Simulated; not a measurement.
**CaTiO3: pressure series**

The reference is CaTiO$_{3}$ in the cubic perovskite structure (space group Pm-3m, No. 221; a = 3.882 Å; a model cell).

Cell and atoms are relaxed at each pressure.

Computed with PBE (PAW, no spin-orbit coupling), earlier PAW set.

| case | lattice parameter a | band gap | smallest direct gap |
|---|---|---|---|
| base | 3.882 Å | 1.90 eV | 2.34 eV |
| pressure −2 GPa | 3.897 Å | 1.87 eV | ? |
| pressure −1 GPa | 3.890 Å | 1.89 eV | 2.34 eV |
| pressure 3 GPa | 3.861 Å | 1.93 eV | 2.37 eV |
| pressure 7 GPa | 3.835 Å | 1.96 eV | 2.39 eV |
| pressure 30 GPa | 3.719 Å | ? | 2.46 eV |
| pressure 50 GPa | 3.645 Å | 2.20 eV | 2.47 eV |
| pressure 75 GPa | ? | 2.27 eV | 2.43 eV |
| pressure 100 GPa | 3.513 Å | 2.31 eV | 2.37 eV |

Question: Complete the table.

Answer: 
- pressure −2 GPa, smallest direct gap: 2.33 eV
- pressure 30 GPa, band gap: 2.11 eV
- pressure 75 GPa, lattice parameter a: 3.572 Å

Load acts through the strain it causes; cell and atoms are relaxed under it. No phonon test of stability was made. No other phases were tried under pressure. The final runs are not spin-polarised. Many cubic perovskites are stable only at high temperature; tilts and polar distortions were not tested.
